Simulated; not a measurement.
The starting structures come from a database of crystals and need not be the phases stable at ambient conditions.

Here is the system:

```
CELL_PARAMETERS angstrom
      4.81353     0.00000     0.00000
      0.00000     4.81353     0.00000
      0.00000     0.00000     3.20542
ATOMIC_POSITIONS crystal
  Hf 0.00000 0.00000 0.00000
  Hf 0.50000 0.50000 0.50000
  O  0.80504 0.19496 0.50000
  O  0.19496 0.80504 0.50000
  O  0.30504 0.30504 0.00000
  O  0.69496 0.69496 0.00000
```

Space group of this cell: P4_2/mnm, rutile. The cell is taken as given; by r2SCAN its mean pressure is 3.6 GPa.

Calculation: r2SCAN (plane waves, PAW).

The current runs along the normal of the first two printed vectors; no spin-orbit coupling. Scaled by the factor s: the length along the current (ions clamped). Meshes 6×6×10 and 6×6 across the current in all rows.

```tsv
s	mean pressure (GPa)	slowest mid-gap decay constant κ (1/Å)
0.97	13.3	?
1.00	3.6	0.347
1.03	-4.4	0.338
```

Question: Take the slope of the slowest mid-gap decay constant κ against ln s from the two given rows, extrapolate to s = 0.97, and say what the run there gives.

Answer: Slope = (0.338 − 0.347) / ln 1.03 = -0.304 1/Å. The line gives 0.347 + (-0.304) × ln 0.97 = 0.356 1/Å. The run gives 0.353 1/Å, slightly under the line; the difference is only a few units of the last printed digit, so its size is rough.
